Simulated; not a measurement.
Functionals compared on OH on the 1x1 (001) surface of C54 TiSi2 (cut with top plane 2 Si + Ti), one in a 1x1 cell, started at the site 'hollow Si-Si-Ti #2', in the program (plane waves, PAW). The structure was relaxed with PBE; the other rows are single points on it, each with its references at the same level. Cutoff 420 eV (500 eV for r2SCAN).

Host crystal: C54 TiSi2, a metal or without a clear band gap (PBE).

Slab: 14 atoms, 6.4 Å thick at the start under the adsorbate (thin: gaps and levels are the slab's own); k 8x8x1, smearing 0.1 eV, dipole-corrected; 6 atoms held, the rest relaxed; no symmetry held; no spin, no spin-orbit, no U, no dispersion correction. At the end it is bonded to Ti. In PBE it is, or lies within 0.03 eV of, the lowest of the starts that converged. These notes are the PBE run's. Adsorption energies are against H2O(g) − ½ H2(g). A negative adsorption energy means that the adsorbate is more stable on the surface than in its reference.

| functional | adsorption energy (eV) | work function of the top face (eV) | change of the work function (eV) | rough cost of the single point |
|---|---|---|---|---|
| PBE | -1.17 | 3.84 | 0.13 | – |
| RPBE | -1.05 | 3.77 | 0.19 | very roughly 90 core-seconds |
| r2SCAN | [?] | [?] | [?] | around 2.9 core-minutes (rough) |

Problem. What belongs in the gaps?

Solution. 
- r2SCAN, adsorption energy (eV): -1.36
- r2SCAN, work function of the top face (eV): 3.90
- r2SCAN, change of the work function (eV): 0.21

The program is an electronic-structure code.
